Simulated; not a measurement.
Slabs of growing thickness of the unreconstructed (110) surface of bcc Nb, cut through 4 bonds a cell (2 to nearest and 2 to second neighbours): one cell (area 7.751 Å²), one k-mesh (14x14x1), Fermi-Dirac smearing 0.1 eV, no spin, all atoms relaxed, both faces alike. ε = E − N × (-4552.08 eV), an offset taken to keep the numbers short.

Level of theory: PBE (plane waves to 420 eV, PAW).

```
atoms N  ε (eV)  work function (eV)
-------  ------  ------------------
4         1.191                4.48
5         1.003                4.50
6         0.799                4.49
7         0.586                4.49
8         0.383                4.50
10            ?                4.49
```

Question: Fit ε = 2Aγ + N δ to the rows given, find the surface energy γ and predict ε for the thickest slab.

Answer: Least squares gives δ = -0.2033 eV an atom and an intercept of 2.012 eV, so γ = 2.012/(2 × 7.751) eV/Å² × 16.02 = 2.08 J/m². For N = 10: 2.012 + 10 × (-0.2033) = -0.021 eV; the run gave -0.015 eV, 0.006 eV from the prediction. Against a separate bulk run in a cell laid along the same planes the thickest slab gives γ = 2.08 J/m².

Left out: N = 2, N = 3 (under 5 Å); 3 runs of this family that did not converge or found no flat vacuum level.
